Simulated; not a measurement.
Worked calculations on one periodic cell of amorphous silicon oxynitride (Si30N40O): Si30N40O, 71 atoms, volume 802.7 Å³, made by a melt-quench on the CHGNet potential and relaxed with DFT. O and N atoms were pushed apart under 1.9 Å during the dynamics, to hinder bonds among them. It is a model cell: composition and starting density were chosen by hand, and all elements were melted together. Cycles of charging were run to anneal it. These are PBE, scalar-relativistic without spin-orbit coupling (plane waves to 420 eV, PAW) values and carry that method's errors. Sampling: a 2×2×2 Γ-centred mesh; Fermi-Dirac width 0.02 eV; no spin polarisation. Its volume was held where the quench left it, its shape was held as a cube, and it stands at a mean pressure of 2.8 GPa with stress components up to 4.8 GPa; the relaxation ran on the zone centre alone. Its density went from a set 2.94 to 2.94 g/cm³. The cell is small and was quenched far faster than a real film, so it is one sample of the glass.

Q: Count formal charges (Si +4, N -3, O -2). What does the count lead one to expect at the Fermi level, and what does the calculation give?

A: 30 × (+4) + 40 × (-3) + 1 × (-2) = -2. 2 electrons are missing from the anion states, which leaves holes or anion-anion bonds. On this mesh the highest filled and lowest empty level lie 2.47 eV apart, which parts defect or band states and needn't be the band gap.

Four energies for an added electron at PBE on the zone centre alone (charged cells in a uniform background, spin-polarised): neutral at the neutral geometry -35049.217 eV; charged at the neutral geometry -35039.348 eV; charged and relaxed -35039.536 eV; neutral at the charged geometry -35048.348 eV.

Q: Find the two relaxation energies and their sum, the reorganisation energy.

A: On charging: -35039.348 − (-35039.536) = 0.188 eV. On discharging: -35048.348 − (-35049.217) = 0.869 eV. The sum is 1.057 eV. The carrier's level spreads over 11 of the 71 atoms' worth, so it counts as partly localised, most on one Si atom with neighbours N 1.69 Å, N 1.75 Å, N 1.78 Å, N 1.86 Å (neutral geometry). The values are uncorrected: the image energy of a point charge in this cell, 2.84 × 14.40 / (2 × 9.3) = 2.2 eV before screening, is screened by electrons alone at the fixed geometry and by ions too after relaxing, and the carrier can be spread before it relaxes, so each term can be off by up to that value times 1/ε∞, some tenths of an eV. PBE's self-interaction favours spread-out carriers, so a hybrid can localise more.

Four energies for a hole at PBE on the zone centre alone (charged cells in a uniform background, spin-polarised): neutral at the neutral geometry -35049.217 eV; charged at the neutral geometry -35056.489 eV; charged and relaxed -35056.617 eV; neutral at the charged geometry -35049.034 eV.

Q: Find the two relaxation energies and their sum, the reorganisation energy.

A: On charging: -35056.489 − (-35056.617) = 0.128 eV. On discharging: -35049.034 − (-35049.217) = 0.183 eV. The sum is 0.311 eV. The carrier's level spreads over 10 of the 71 atoms' worth, so it counts as partly localised, most on one N atom with neighbours Si 1.65 Å, Si 1.66 Å (neutral geometry). The values are uncorrected: the image energy of a point charge in this cell, 2.84 × 14.40 / (2 × 9.3) = 2.2 eV before screening, is screened by electrons alone at the fixed geometry and by ions too after relaxing, and the carrier can be spread before it relaxes, so each term can be off by up to that value times 1/ε∞, some tenths of an eV. PBE's self-interaction favours spread-out carriers, so a hybrid can localise more.
